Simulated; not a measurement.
## How a calculation on WSi2 (P1, 3 atoms in the cell) responds to its settings

```
WSi2
1.0
   -1.60500     1.60500     3.91500
    1.60500    -1.60500     3.91500
    1.60500     1.60500    -3.91500
Si W
2 1
Cartesian
  0.08297   0.03354   5.15091
 -0.13125  -0.05779   2.72008
  0.04828   0.02425  -0.04099
```

Base run A: PBE run with an electronic-structure code, self-consistent single point.

Its settings: basis.ecutwfc = 420 eV; kpoints.mp_grid.grid = 8 8 10; hamiltonian.xc = pbe; hamiltonian.pseudopotentials = {kind: paw} (the program's default PAW files); scf.occupations.method = methfessel_paxton; scf.occupations.width = 0.1 eV.

The starting cell has typed, rounded lattice constants, without a prior relaxation at this level. Its atoms were displaced at random from the sites of space group no. 139. Spin polarisation is off. The base run's pressure of about 10 GPa belongs to the cell with its atoms held at these displaced sites, and doesn't tell how far the undisplaced crystal is from its equilibrium volume. In the base run, forces exceed 1 eV/Å. The program's pressure includes its estimate of the finite-basis (Pulay) stress.

ΔF is the free energy per atom less that of run A. 

The first pressure column holds the program's estimate of the finite-basis (Pulay) stress, which hides part of the cutoff error; the other is without it.

In some runs the Pulay estimate is large (up to 18 GPa), a sign of a cutoff far from converged.

Runs:
- B: lattice scaled by 0.97
- C: lattice scaled by 0.97; basis.ecutwfc: 420 eV → 250 eV
- D: lattice scaled by 0.985
- E: lattice scaled by 0.985; basis.ecutwfc: 420 eV → 250 eV
- F: lattice scaled by 1.015
- G: lattice scaled by 1.015; basis.ecutwfc: 420 eV → 250 eV
- H: lattice scaled by 1.03
- I: lattice scaled by 1.03; basis.ecutwfc: 420 eV → 250 eV
- J: basis.ecutwfc: 420 eV → 250 eV

| run | ΔF (meV/atom) | pressure (GPa) | largest force (eV/Å) | pressure at a fixed set of plane waves (GPa) |
|---|---|---|---|---|
| A | 0.00 | 9.69 | 3.247 | 9.64 |
| B | 164.9 | 37.39 | 4.388 | 37.33 |
| C | 388.0 | 37.48 | 4.347 | 19.34 |
| D | 58.4 | 22.20 | 3.792 | 22.14 |
| E | 281.1 | 22.60 | 3.750 | 4.97 |
| F | -16.8 | -0.52 | 2.752 | -0.57 |
| G | 199.3 | 0.56 | 2.720 | -15.91 |
| H | 2.3 | -8.80 | 2.302 | -8.84 |
| I | 214.5 | -7.64 | 2.284 | -23.36 |
| J | 220.4 | 10.52 | 3.207 | -6.64 |

Run C against A: The free energy goes up by 388 meV/atom, the pressure goes from 9.69 to 37.48 GPa and the largest force goes from 3.247 to 4.347 eV/Å.

Run J against A: The free energy goes up by 220 meV/atom, the pressure goes from 9.69 to 10.52 GPa and the largest force goes from 3.247 to 3.207 eV/Å.

Keys are those of the program.
